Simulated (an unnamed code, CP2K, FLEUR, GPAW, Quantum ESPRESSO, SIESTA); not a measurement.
**One structure in several programs: a (001) slab of TiAl (cut from a parent of space group no. 123; 4 atoms in the cell)**

Self-consistent single point.

```
CELL_PARAMETERS angstrom
      2.86106     0.00000     0.00000
      0.00000     2.86106     0.00000
      0.00000     0.00000    20.09960
ATOMIC_POSITIONS crystal
  Ti 0.50000 0.50000 0.34827
  Ti 0.50000 0.50000 0.55058
  Al 0.00000 0.00000 0.44942
  Al 0.00000 0.00000 0.65173
```

All programs got the same cell, k-point mesh and kind of occupations (in the unnamed code's words: kpoints.mp_grid.grid = 8 8 1; scf.occupations.method = fermi_dirac; scf.occupations.width = 0.05 eV); potentials, basis and cutoffs are each program's usual ones.

```
code                                                                                                                                model  largest force (eV/Å)  k-points           cutoff
----------------  -----------------------------------------------------------------------------------------------------------------------  --------------------  --------  ---------------
unnamed                                                                                                            PBE, default PAW files                 0.492        15          default
FLEUR                                                         PBE, all-electron FLAPW (FLEUR, film geometry), scalar-relativistic valence                 0.494        15  Kmax 4.1 1/bohr
GPAW                                                                                         PBE, GPAW PAW datasets PBE (gpaw-data 1.0.1)                 0.476        15           850 eV
SIESTA            GGA PBE, numerical atomic orbitals DZP, PseudoDojo PBE standard norm-conserving potentials (rewritten from UPF to PSML)                 0.555        37      grid 400 Ry
CP2K                                                              PBE, GPW, DZVP-MOLOPT-SR-GTH basis, GTH-PBE potentials (GTH_POTENTIALS)                 0.462        34      grid 600 Ry
Quantum ESPRESSO                                                          PBE, PseudoDojo standard norm-conserving (PBE) pseudopotentials                 0.497        15            85 Ry
```

Size of the force on each atom (eV/Å): Sizes of forces hide their directions.

```tsv
code	Ti1	Ti2	Al3	Al4
unnamed code	0.492	0.424	0.442	0.474
FLEUR	0.494	0.417	0.440	0.465
GPAW	0.476	0.423	0.442	0.457
SIESTA	0.555	0.343	0.441	0.455
CP2K	0.461	0.433	0.427	0.462
Quantum ESPRESSO	0.497	0.410	0.440	0.467
```

The spread over the programs that give each value: largest force within 0.093 eV/Å.

The starting cell comes from a database of computed structures (which also holds hypothetical and non-ambient phases and stackings), without a prior relaxation at this level. The slab is cut from that crystal, and its faces are unrelaxed. Its lattice was rescaled in the plane by a random factor within 2.5 % of one. On the unnamed code's run: Spin polarisation is off. The two faces of this cut differ, and no dipole correction was used.

**Question.** Why do the programs differ, and what cannot be compared?

**Answer.** Differences of this kind can come from the potentials, where these differ, and from what each basis and cutoff leave unconverged. The zero of total energies and Fermi levels follows the potentials and each program's conventions, so they are not compared here. SIESTA and CP2K use small atom-centred bases, whose incompleteness enters pressures, forces and empty levels differently from a plane-wave cutoff. FLEUR treats all electrons, but the usual bases taken here (sphere radii, linearisation, local orbitals, empty states) were not tested for convergence, so the values are no reference for the others. The programs reduce the same mesh by symmetry to different extents, which changes the work and not the result. In the force vectors, SIESTA (by 0.080) lies more than 0.08 eV/Å from the median of the plane-wave programs.

Left out of this page: ABINIT (with a known weakness of the program); Elk (not drawn, or without a comparable value).

The unnamed code is a quantum-chemistry and plane-wave program.

Keys are those of the unnamed code.
